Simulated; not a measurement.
Band offsets of GaAs less GaP at a (001) junction, both in the zinc blende type on the lattice of GaAs strained by -1 %, plain interfaces, from a 6/6 superlattice relaxed at PBE. Every level ran on that geometry; hybrids on coarser meshes.

Methods: PBE (plane waves to 420 eV, PAW); r2SCAN (plane waves to 500 eV, PAW); HSE06 (plane waves to 420 eV, PAW); HSE06 with spin-orbit coupling (plane waves to 420 eV, PAW). Geometries and values that name no level are of the first. Values not marked SOC have no spin–orbit coupling; PBE gaps are too small against experiment. Its k-point mesh 8×8×1, Fermi–Dirac width 0.01 eV. HSE06 ran on meshes of its own (5×5×4 for the bulk cells, a coarser 4×4×3 for them with spin-orbit coupling, 4×4×1 for the superlattice), so the step from HSE06 to HSE06+SOC also holds a change of mesh and isn't the effect of spin-orbit coupling alone; its edges and gaps are taken over the mesh and over extra points off it, mostly where PBE has its edges.

| level | valence offset (eV) | conduction offset (eV) | alignment |
|---|---|---|---|
| PBE | +0.20 | -0.64 | type I |
| r2SCAN | +0.20 | -0.47 | type I |
| HSE06 edges, PBE line-up | (withheld) | (withheld) | (withheld) |
| HSE06 | (withheld) | (withheld) | – |
| HSE06+SOC | (withheld) | (withheld) | (withheld) |

**Question.** Complete the blanks.

**Answer.** 
- HSE06 edges, PBE line-up, valence offset (eV): +0.21
- HSE06 edges, PBE line-up, conduction offset (eV): -0.55
- HSE06 edges, PBE line-up, alignment: type I
- HSE06, valence offset (eV): +0.26
- HSE06, conduction offset (eV): -0.50
- HSE06+SOC, valence offset (eV): +0.37
- HSE06+SOC, conduction offset (eV): -0.60
- HSE06+SOC, alignment: type I

Against the last row, PBE's valence offset differs by -0.17 eV and its conduction offset by -0.04 eV (PBE less that row).
